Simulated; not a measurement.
Defect calculation: O_S in monolayer 1H MoS2

Method: PBE, PAW (plane waves to 420 eV). Cell and caveats: 48-site cell; 3×3×1 Γ-centred k-points; start: the S site; not converged in cell size.

Neighbours after relaxation, in Å: of the O atom: Mo 2.07, Mo 2.07, Mo 2.07, S 2.74.

```json
[
 {"charge": "0", "moment (μB)": "not spin-polarised", "point group": "C3v", "largest move off a lattice site (Å)": "0.55"}
]
```

Point groups are those of the whole cell at tolerances of 0.03 and 0.1 Å ("near" where only the looser one holds); none is given for unsettled states.

All states together cost around 80 core-minutes (rough).
